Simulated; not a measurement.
```
CELL_PARAMETERS angstrom
      4.19022     0.00000     0.00000
      0.00000     5.92528     0.00000
      0.00000     0.00000    28.84192
ATOMIC_POSITIONS crystal
  Ge 0.00000 0.98135 0.00137
  Ge 0.50000 0.22053 0.99775
  Ge 0.50000 0.45619 0.06922
  Ge 0.00000 0.70156 0.06802
  Ge 0.00000 0.96032 0.13806
  Ge 0.50000 0.20705 0.13907
  Ge 0.50000 0.45958 0.20862
  Ge 0.00000 0.70663 0.20862
  Ge 0.00000 0.96032 0.27918
  Ge 0.50000 0.20705 0.27817
  Ge 0.50000 0.45619 0.34802
  Ge 0.00000 0.70156 0.34922
  Ge 0.00000 0.98135 0.41587
  Ge 0.50000 0.22053 0.41949
  Cd 0.50000 0.51381 0.48732
  S  0.00000 0.78595 0.48805
  Cd 0.00000 0.04447 0.56234
  S  0.50000 0.29222 0.56441
  Cd 0.50000 0.54337 0.63654
  S  0.00000 0.79356 0.63524
  Cd 0.00000 0.04129 0.70862
  S  0.50000 0.29175 0.70862
  Cd 0.50000 0.54337 0.78070
  S  0.00000 0.79356 0.78200
  Cd 0.00000 0.04447 0.85490
  S  0.50000 0.29222 0.85283
  Cd 0.50000 0.51381 0.92992
  S  0.00000 0.78595 0.92919
```

Methods: PBE (plane waves to 420 eV, PAW); HSE06 (plane waves to 420 eV, PAW); HSE06 with spin-orbit coupling (plane waves to 420 eV, PAW). Geometries and values that name no level are of the first. Values not marked SOC have no spin–orbit coupling; PBE gaps are too small against experiment. Its k-point mesh 7×5×1, Fermi–Dirac width 0.01 eV. HSE06 ran on meshes of its own (4×3×1); its edges and gaps are taken over the mesh and over extra points off it, mostly where PBE has its edges.

Question: This cell holds two materials in layers. Name them, and give its gap.

Answer: A (110) superlattice of 7 layers of Ge and 7 of CdS (Ge in the diamond type, CdS in the zinc blende type), in-plane lattice that of CdS; the cell holds Ge14Cd7S7 (CdS held in the zinc blende type, which need not be the stable form).
The strain of bulk Ge held on this lattice, in plane and along the normal is +2.86 %, then -1.09 %. The PBE gap of the superlattice over the mesh and listed points off it is under 0.05 eV and the HSE06 gap of the superlattice over the mesh and listed points off it comes out as 0.19 eV. The HSE06+SOC gap of the superlattice over the mesh and listed points off it is 0.18 eV.
